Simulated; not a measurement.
A self-consistent single point of AlN in the zinc-blende structure, not its stable wurtzite phase (R3m with one atom moved, 2 atoms in the cell), with the unnamed code.

Computed with PBEsol, default PAW files made with PBE (plane waves; the unnamed code).

```yaml
crystal:
  lattice:
    - [0.00000, 2.20095, 2.20095]
    - [2.20095, 0.00000, 2.20095]
    - [2.20095, 2.20095, 0.00000]
  atoms:
    - { symbol: Al, position: [0.00656, 0.00656, 0.00656] }
    - { symbol: N, position: [0.25000, 0.25000, 0.25000] }
```

Reference input (self-consistent single point, DFT, PBEsol, plane waves, default PAW files made with PBE): basis.ecutwfc = 420 eV; kpoints.mp_grid.grid = 10 10 10; hamiltonian.xc = pbesol; hamiltonian.pseudopotentials = {kind: paw} (the program's default PAW files); scf.occupations.method = fermi_dirac; scf.occupations.width = 0.05 eV. This run's input differs from it in these lines:

Unnamed-code input:
```diff
@@ -10,3 +10,3 @@
 basis:
-  ecutwfc: 420.0
+  ecutwfc: 210.0
 kpoints:
```

Output (repeated stretches shortened):

```
SCF iter   1: F=—  HF=-903.105580 eV  |F-HF|=—  |Δ(HF+E_count)|=         —  Δρ=6.50e-2  dr2=5.05e-1  ethr=1.77e-3  ⟨swp⟩=4.9  Hψ=6646  notcnv=0
all-band conjugate gradients solve this SCF's bands
preconditioner: auto → none
SCF iter   2: F=—  HF=-902.961911 eV  |F-HF|=—  |Δ(HF+E_count)|=   1.44e-1  Δρ=2.61e-2  dr2=6.78e-2  ethr=1.77e-3  ⟨swp⟩=2.8  Hψ=2708  notcnv=0
SCF iter   3: F=—  HF=-902.943556 eV  |F-HF|=—  |Δ(HF+E_count)|=   1.84e-2  Δρ=2.44e-3  dr2=3.68e-4  ethr=8.47e-4  ⟨swp⟩=2.3  Hψ=1791  notcnv=0
SCF iter   4: F=—  HF=-902.943824 eV  |F-HF|=—  |Δ(HF+E_count)|=   2.67e-4  Δρ=8.86e-5  dr2=5.56e-7  ethr=4.60e-6  ⟨swp⟩=1.2  Hψ=981  notcnv=0
SCF iter   5: F=—  HF=-902.943799 eV  |F-HF|=—  |Δ(HF+E_count)|=   2.44e-5  Δρ=2.69e-5  dr2=7.63e-8  ethr=6.96e-9  ⟨swp⟩=2.0  Hψ=1392  notcnv=0
SCF iter   6: F=-902.943799 eV  HF=-902.943799 eV  |F-HF|=1.21e-11  |Δ(HF+E_count)|=   7.84e-9  Δρ=2.95e-6  dr2=7.55e-10  ethr=9.53e-10  ⟨swp⟩=1.8  Hψ=2818  notcnv=0
SCF 1 converged in 6 iterations: F = -902.943799 eV  dr2 = 7.55e-10
Free energy (F): -902.943799 eV
Internal energy: -902.943799 eV  (E = F + TS)
E sigma→0 (E₀):  -902.943799 eV
Fermi energy:    8.381391 eV
--- Forces (eV/Å), atoms counted from 1 ---
  atom   1  Al    -0.45341397    -0.45341397    -0.45341397
  atom   2  N      0.45350346     0.45350346     0.45350346
--- Stress (GPa, compression-positive) ---
        6.069473       2.464751       2.464751
        2.464751       6.069473       2.464751
        2.464751       2.464751       6.069473
  P = ⅓ Tr σ = 6.0695 GPa (60.695 kbar)
  The stress holds the Pulay correction. Without it, at fixed plane waves, as pw.x and ABINIT print it: P = -64.9334 GPa
```

The run converged in 6 iterations. Against the reference run the free energy goes up by 1.47 eV/atom, the pressure goes from -2.90 to 6.07 GPa, the largest force goes from 0.766 to 0.785 eV/Å and the gap on the mesh goes from 3.109 to 3.071 eV.

The starting cell has typed, rounded lattice constants, without a prior relaxation at this level. Its lattice was rescaled by up to half a per cent. One atom was moved a little off its site on purpose. The unnamed code's pressure includes its estimate of the finite-basis (Pulay) stress. Without the estimate this run gives -64.93 GPa. The cutoff lies below the one recommended for these files.
